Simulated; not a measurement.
# Unnamed-code run on SnSe₂ (P-3m1, 3 atoms in the cell): self-consistent single point

Method of the run: LDA (PW92), PAW files made with PBE (plane waves; the unnamed code).

Input as run:

Unnamed-code input:
```yaml
crystal:
  lattice:
    - [1.899285, -3.289658, 0.000000]
    - [1.899285, 3.289658, 0.000000]
    - [0.000000, 0.000000, 6.121580]
  atoms:
    - { symbol: Sn, position: [0.000000, 0.000000, 0.000000] }
    - { symbol: Se, position: [0.333333, 0.666667, 0.250000] }
    - { symbol: Se, position: [0.666667, 0.333333, 0.750000] }
basis:
  ecutwfc: 30.9 Ry
kpoints:
  mp_grid:
    grid: [8, 8, 4]
hamiltonian:
  xc: lda
  pseudopotentials:
    paw: { folder: ./paw }
    kind: paw
scf:
  occupations:
    method: fermi_dirac
    width: 0.0037 Ry
output:
  forces: true
  eigenvalues: true
  stress: true
```

Output (repeated stretches shortened):

```
WARN the atoms were moved onto the symmetric positions of the space group found under crystal.symmetry.tolerance 1.0e-5 (fractional …
WARN dft: RAYON_NUM_THREADS=1 ignored (pool sized by the plan → 1); use --threads N
Pseudopotentials: kind: paw
Pseudopotential: Sn, paw, valence charge 14
Pseudopotential: Se, paw, valence charge 16
Crystal: 3 atoms, lattice volume = 76.495 Å³
Basis set: ecut = 420.4159175005146 eV, 1485 PW (Γ)
Bands: 28, of which v1, the nominal top of the filled ones, is band 23 counted from 1 (22 counted from 0)
Symmetry: 12 space group operations
Space group: P-3m1 (ITA 164), of the structure as read, at distance tolerance 4.2e-5 Å
k-points: 35 of 256
PAW frozen core: Sn, regenerated for the run's functional, and the local potential with it
PAW frozen core: Se, regenerated for the run's functional, and the local potential with it
Initial density: superposition of atomic densities (chi_scale 0.1, normalization cell, long waves kept (reshape's long-wave potential 0.09 eV rms))
Initial wavefunctions: pseudopotential atomic-orbital guess
Eigensolver: davidson
Functional: x = slater, c = lda
SCF iter   1: F=—  HF=-16647.503149 eV  |F-HF|=—  |Δ(HF+E_count)|=         —  Δρ=3.11e-2  dr2=1.53e0  ethr=3.10e-3  ⟨swp⟩=6.7  Hψ=4428  notcnv=0
all-band conjugate gradients solve this SCF's bands
preconditioner: auto → Resta (q_TF=auto, 2.507 Å⁻¹)
SCF iter   2: F=—  HF=-16647.141504 eV  |F-HF|=—  |Δ(HF+E_count)|=   3.62e-1  Δρ=1.55e-2  dr2=2.30e-1  ethr=3.10e-3  ⟨swp⟩=2.2  Hψ=1441  notcnv=0  defer=17
SCF iter   3: F=—  HF=-16647.071788 eV  |F-HF|=—  |Δ(HF+E_count)|=   6.97e-2  Δρ=4.27e-3  dr2=1.23e-2  ethr=4.99e-4  ⟨swp⟩=2.3  Hψ=1293  notcnv=0  defer=17
SCF iter   4: F=—  HF=-16647.068814 eV  |F-HF|=—  |Δ(HF+E_count)|=   2.97e-3  Δρ=8.85e-4  dr2=8.98e-4  ethr=2.68e-5  ⟨swp⟩=2.0  Hψ=1925  notcnv=0  defer=17
SCF iter   5: F=—  HF=-16647.068596 eV  |F-HF|=—  |Δ(HF+E_count)|=   2.17e-4  Δρ=4.03e-4  dr2=1.16e-4  ethr=1.95e-6  ⟨swp⟩=2.0  Hψ=1768  notcnv=0  defer=17
SCF iter   6: F=—  HF=-16647.068639 eV  |F-HF|=—  |Δ(HF+E_count)|=   4.29e-5  Δρ=9.96e-5  dr2=8.18e-6  ethr=2.52e-7  ⟨swp⟩=2.8  Hψ=1802  notcnv=0  defer=17
SCF iter   7: F=—  HF=-16647.068641 eV  |F-HF|=—  |Δ(HF+E_count)|=   1.50e-6  Δρ=2.60e-5  dr2=4.65e-7  ethr=1.78e-8  ⟨swp⟩=2.0  Hψ=1715  notcnv=0  defer=17
SCF iter   8: F=-16647.068641 eV  HF=-16647.068641 eV  |F-HF|=9.44e-9  |Δ(HF+E_count)|=   4.31e-7  Δρ=4.52e-6  dr2=3.22e-8  ethr=2.17e-10  ⟨swp⟩=8.5  Hψ=4492  notcnv=0
SCF 1 converged in 8 iterations: F = -16647.068641 eV  dr2 = 3.22e-8
SCF converged after 8 iterations
Free energy (F): -16647.068641 eV
Harris-Foulkes:  -16647.068641 eV  (|F-HF|=9.44e-9)
Internal energy: -16647.068564 eV  (E = F + TS)
E sigma→0 (E₀):  -16647.068602 eV
Entropy (-TS):   -0.000077 eV (-0.026 meV/atom)
Fermi energy:    8.068310 eV
--- Per-component energies (eV) ---
  E_band       = -880.818320
  E_kinetic    = 393.905782
  E_local      = -6696.578152  (includes V_loc(G=0)·N_el)
  E_nonlocal   = -550.957261
  E_hartree    = 3476.460022
  E_xc         = -294.867087
  E_vxc        = -262.846910  (∫ρ·V_xc dr)
  E_paw        = -8319.041762  (= ΣΔE_a)
  E_vpaw       = -717.257469  (= ΣTr[D̂ρ^β])
  E_aug_tail   = -0.000494  (compensation charges beyond the density's cutoff)
  E_ewald      = -4660.849223
  E_core_change = 4.859611  (= ΣΔE_core)
  E_smearing   = -0.000077  (= −TS)
  E_closure    = 0.000000  (closes the sum)
  Σ components = -16647.068641   (vs F -16647.068641, Δ=0.00e0)
--- Forces (eV/Å), atoms counted from 1 ---
  atom   1  Sn     0.00000000     0.00000000     0.00000000
  atom   2  Se    -0.00000000    -0.00000000     0.49339505
  atom   3  Se     0.00000000     0.00000000    -0.49339505
  max |Σ_I F_I| component: 1.11e-16 eV/Å
--- Stress (GPa, compression-positive) ---
        0.701936       0.000000      -0.000000
        0.000000       0.701936       0.000000
        0.000000       0.000000       2.117300
  P = ⅓ Tr σ = 1.1737 GPa (11.737 kbar)
  The stress holds the Pulay correction. Without it, at fixed plane waves, as pw.x and ABINIT print it: P = 1.1564 GPa
--- Band table (eV; the first three rows and the last of 35) ---
  k-point 0: bands = ["-39.2993", "-39.2993", "-39.2993", "-39.2993", "-39.2667", "-39.2667", "-39.2661", "-39.2661", "-39.2538", "-39.2536", "-13.4750", "-13.4750", "-13.4303", "-13.4160", "-13.4160", "-6.3995", "-4.6020", "1.4932", "7.0144", [...]
  k-point 1: bands = ["-39.2993", "-39.2993", "-39.2993", "-39.2993", "-39.2666", "-39.2666", "-39.2661", "-39.2661", "-39.2538", "-39.2536", "-13.4750", "-13.4750", "-13.4303", "-13.4160", "-13.4160", "-6.3186", "-4.7735", "1.9098", "6.4615", [...]
  k-point 2: bands = ["-39.2993", "-39.2993", "-39.2993", "-39.2993", "-39.2665", "-39.2665", "-39.2663", "-39.2663", "-39.2537", "-39.2537", "-13.4750", "-13.4750", "-13.4302", "-13.4160", "-13.4160", "-6.2204", "-4.9564", "2.4391", "5.5568", [...]
  k-point 34: bands = ["-39.2990", "-39.2990", "-39.2988", "-39.2988", "-39.2666", "-39.2665", "-39.2665", "-39.2664", "-39.2533", "-39.2533", "-13.5120", "-13.4820", "-13.4231", "-13.4060", "-13.3939", "-4.3486", "-4.1640", "0.1845", "3.2069", [...]
```

The run converged in 8 iterations.

The starting cell has typed, rounded lattice constants, without a prior relaxation at this level. Its lattice was rescaled by up to half a per cent. The unnamed code's pressure includes its estimate of the finite-basis (Pulay) stress.
